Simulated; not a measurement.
```xyz
32
Lattice="-5.5507 5.5492 5.5505 5.5521 -5.5500 5.5528 5.5507 5.5500 -5.5513" Properties=species:S:1:pos:R:3 pbc="T T T"
Zn     5.5673     2.7661    -2.7497
Zn     5.4475    -0.0020    -0.0144
Zn     5.5621    -2.7698     2.6797
Zn     2.8702     5.5559    -2.7573
Zn     0.0003    -0.0029     0.0889
Zn     2.8132     2.7115     0.0391
Zn     2.7190    -0.0576     2.7395
Zn     5.4980     2.8354     2.7413
Zn     2.7703    -2.6572     5.5331
Zn     0.0141     5.5519     0.0890
Zn    -0.0464     2.7211     2.7353
Zn     2.7716     5.5423     2.6875
Zn     0.0168     0.0009     5.5352
Zn     2.7746     2.7900     5.6486
Zn    -2.7343     5.6071     2.7400
Zn    -2.7349     2.7086     5.5766
S      1.3597    -1.3734     4.1498
Se     6.9423     1.3961     1.3735
Se     1.4095     4.1482    -1.3757
S     -1.3564     1.3753     4.1790
S      1.3893     1.3751     1.4037
S      4.1617     4.1780     1.3384
Se     4.1370     1.3713     4.1757
Se    -4.1347     4.1750     4.1756
S     -1.3875     4.1761     1.4046
S      1.3880     6.9538     1.4027
Se     1.3653     4.1485     4.1513
Se     4.1643    -4.1507     4.1545
S      1.3886     1.3706     6.9250
S      4.1941     4.1457    -4.1171
S      4.1624     1.4029    -1.4026
S      4.1323    -1.4029     1.3732
```

The mixing enthalpy is taken against the end members in the zinc blende type, relaxed in the same cell and mesh.

The numbers are results of PBE (plane waves to 420 eV, PAW), not measurements. Spin–orbit coupling is left out; PBE gaps are too small against experiment. Its k-point mesh 3×3×3, Fermi–Dirac width 0.01 eV.

### Question
Give the composition and order of this alloy cell, and its volume, bond lengths, mixing enthalpy and gap.

### Answer
A 32-atom cell of Zn(S,Se) started in the zinc blende structure, site fractions S 0.625, Se 0.375, short-range order -0.11 in the first shell of the mixed sites (0 is random, a negative value favours unlike neighbours), space group P1 at the end.
The volume per atom is 21.38 Å³, the S–Zn bonds is 2.370 Å on average, from 2.355 to 2.387 (40) and the Se–Zn bonds comes out as 2.462 Å on average, from 2.453 to 2.479 (24). The mixing enthalpy per site of the mixed sublattice is 16 meV and the departure of the mean lattice parameter from Vegard's line comes out as under 0.15 %, inside the noise of the relaxations. The PBE gap over the mesh and listed points off it is 1.59 eV and the gap bowing from this cell (PBE) comes out as 0.4 eV.
